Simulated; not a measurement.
This concerns the strain energy of Ti2O3, cell A over cell B. The value is E(A) − E(B), in meV per atom.

A: Ti2O3 (corundum, R-3c), 30 atoms in the cell, strained: lattice held at the given values; metallic (partly filled levels) with PBE; spin state with PBE: run without spin, k-point mesh 7×7×2 on the run's own vectors.
```xyz
30
Lattice="5.0439 0.0000 0.0000 -2.5220 4.3681 0.0000 0.0000 0.0000 14.1229" Properties=species:S:1:pos:R:3 pbc="T T T"
Ti     2.5220     1.4560     2.5175
Ti     2.5220     1.4560     6.8978
Ti     0.0000     2.9121     4.5439
Ti     0.0000     0.0000     4.8713
O      1.5781     2.9121     5.8846
O      3.4658     0.0000     3.5307
O     -0.7891     4.2788     5.8846
O      3.3110     3.0015     3.5307
O     -0.7891     1.5454     5.8846
O      0.7891     1.3667     3.5307
Ti     0.0000     2.9121     7.2252
Ti     0.0000     2.9121    11.6054
Ti     0.0000     0.0000     9.2516
Ti     2.5220     1.4560     9.5790
O      1.5781     0.0000    10.5922
O      0.9438     1.4560     8.2384
O     -0.7891     1.3667    10.5922
O      3.3110     0.0894     8.2384
O      1.7329     3.0015    10.5922
O      3.3110     2.8227     8.2384
Ti     0.0000     0.0000    11.9328
Ti     0.0000     0.0000     2.1901
Ti     2.5220     1.4560    13.9592
Ti     0.0000     2.9121     0.1637
O      4.1001     1.4560     1.1769
O     -1.5781     2.9121    12.9460
O      1.7329     2.8227     1.1769
O      0.7891     1.5454    12.9460
O      1.7329     0.0894     1.1769
O      0.7891     4.2788    12.9460
```

B: Ti2O3 (corundum, R-3c), 30 atoms in the cell, strained: lattice held at the given values; metallic (partly filled levels) with PBE; spin state with PBE: run without spin, k-point mesh 7×7×2 on the run's own vectors.
```xyz
30
Lattice="5.1438 0.0000 0.0000 -2.5719 4.4547 0.0000 0.0000 0.0000 13.5796" Properties=species:S:1:pos:R:3 pbc="T T T"
Ti     2.5719     1.4849     2.4375
Ti     2.5719     1.4849     6.6156
Ti     0.0000     2.9698     4.3524
Ti     0.0000     0.0000     4.7007
O      1.6096     2.9698     5.6582
O      3.5343     0.0000     3.3949
O     -0.8048     4.3637     5.6582
O     -1.7671     3.0608     3.3949
O     -0.8048     1.5759     5.6582
O      0.8048     1.3939     3.3949
Ti     0.0000     2.9698     6.9640
Ti     0.0000     2.9698    11.1422
Ti     0.0000     0.0000     8.8789
Ti     2.5719     1.4849     9.2273
O      1.6096     0.0000    10.1847
O      0.9623     1.4849     7.9215
O     -0.8048     1.3939    10.1847
O      3.3767     0.0910     7.9215
O      1.7671     3.0608    10.1847
O      3.3767     2.8788     7.9215
Ti     0.0000     0.0000    11.4906
Ti     0.0000     0.0000     2.0891
Ti     2.5719     1.4849    13.4055
Ti     0.0000     2.9698     0.1742
O      4.1815     1.4849     1.1316
O     -1.6096     2.9698    12.4480
O      1.7671     2.8788     1.1316
O      0.8048     1.5759    12.4480
O      1.7671     0.0910     1.1316
O      0.8048     4.3637    12.4480
```

All numbers come from an electronic-structure code, plane waves with PAW, the program's default PAW set, cutoff 420 eV, 500 eV for r2SCAN. The structures are at rest with PBE, within the held lattices; other levels are single points on them. Neutral cells; Fermi-Dirac smearing of at most 0.05 eV in the solids, energies taken to zero width. The lattices are those relaxed with PBE or held as stated, so at other levels the solids can be strained, which adds to the spread. Larger cells are relaxed from a start prepared with the learned potential CHGNet till forces fall under 0.03 eV/Å, which some starts already meet. A dispersion term (D3(BJ), or D4 for r2SCAN) was computed beside these levels and is taken off wherever the name lacks it. The PAW files were made for PBE and serve at the other functionals too. Space groups of crystals are read within 0.01 Å. Nuclei at rest; no vibrational terms. The structures are the rest points that the relaxations reached, not proven lowest.

Levels: PBE, PBE+D3(BJ), PBEsol, RPBE, r2SCAN, r2SCAN+D4.

Task: Which lies lower at each level?

Result: too close to call: PBE (-3), PBE+D3(BJ) (-3), RPBE (-2), r2SCAN (2), r2SCAN+D4 (2); Ti2O3 (corundum, R-3c) (A): PBEsol (-5) (values in meV/atom; within 4 meV/atom of zero counts as too close to call). The levels shown span 7 meV/atom, from PBEsol (-5) to r2SCAN (2).
